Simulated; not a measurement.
We look at the energy of the reaction as written. Reaction: 2 cell B → cell A. The sign is products less reactants.

Cell A: a slab of composition Bi8, 8 atoms, rectangular cell of 4.55 × 4.85 Å (22.1 Å²), symmetry Pbcm, 9.2 Å thick under 16 Å of vacuum, in-plane vectors held at the given values, so it may be strained; planes from bottom to top: Bi2 × 4; a model cell; spin state with PBE: run without spin, k-point mesh 10×10×1.
```yaml
crystal:
  lattice:
    - [4.55000, 0.00000, 0.00000]
    - [0.00000, 4.85000, 0.00000]
    - [0.00000, 0.00000, 25.37400]
  atoms:
    - { symbol: Bi, position: [0.00000, 0.03245, 0.43702] }
    - { symbol: Bi, position: [0.50000, 0.46755, 0.43702] }
    - { symbol: Bi, position: [0.50000, 0.53395, 0.31826] }
    - { symbol: Bi, position: [0.00000, 0.96605, 0.31826] }
    - { symbol: Bi, position: [0.50000, 0.03395, 0.68174] }
    - { symbol: Bi, position: [0.00000, 0.46605, 0.68174] }
    - { symbol: Bi, position: [0.00000, 0.53245, 0.56298] }
    - { symbol: Bi, position: [0.50000, 0.96755, 0.56298] }
```

Cell B: a slab of Bi (R-3m) cut along (0001), 4 atoms, hexagonal cell of 4.53 Å (17.8 Å²), symmetry P-3m1, 5.7 Å thick under 16 Å of vacuum, in-plane vectors held at the crystal's; planes from bottom to top: Bi × 4; all atoms within 0.5 Å of the crystal's sites, so no reconstruction; spin state with PBE: run without spin, k-point mesh 12×12×1.
```xyz
4
Lattice="4.5325 0.0000 0.0000 -2.2663 3.9253 0.0000 0.0000 0.0000 21.4598" Properties=species:S:1:pos:R:3 pbc="T T T"
Bi     2.2663     1.3084     7.9019
Bi     0.0000     0.0000     9.5306
Bi     0.0000     2.6169    11.9292
Bi     2.2663     1.3084    13.5579
```

All numbers come from an electronic-structure code, plane waves with PAW, its PAW set soft_1, cutoff 420 eV, 500 eV for r2SCAN. The structures are at rest with PBE+D3(BJ), within the held lattices; other levels are single points on them. Neutral cells; Fermi-Dirac smearing of at most 0.10 eV in the solids, energies taken to zero width. The lattices are those relaxed with PBE+D3(BJ) or held as stated, so at other levels the solids can be strained, which adds to the spread. A dispersion term (D3(BJ), or D4 for r2SCAN) was computed beside these levels and is taken off wherever the name lacks it. Nuclei at rest; no vibrational terms. The structures are the rest points that the relaxations reached, not proven lowest. Spin-orbit coupling is left out. Values are for these cell sizes. The cells' k-point meshes differ in density, so the last digit is unsettled. Cell A has symmetry Pbcm and got no random move, so less symmetric positions, which may lie lower, weren't tried.

Levels: PBE, PBE+D3(BJ), LDA, RPBE, r2SCAN, r2SCAN+D4.

### Question
At which levels does the right-hand side lie lower?

### Answer
too close to call: PBE (0.10), r2SCAN (0.10), r2SCAN+D4 (-0.09); downhill: PBE+D3(BJ) (-0.43), LDA (-0.42); uphill: RPBE (0.39) (values in eV; within 0.10 eV of zero counts as too close to call). The levels span 0.82 eV, from PBE+D3(BJ) (-0.43) to RPBE (0.39). They disagree on the sign.
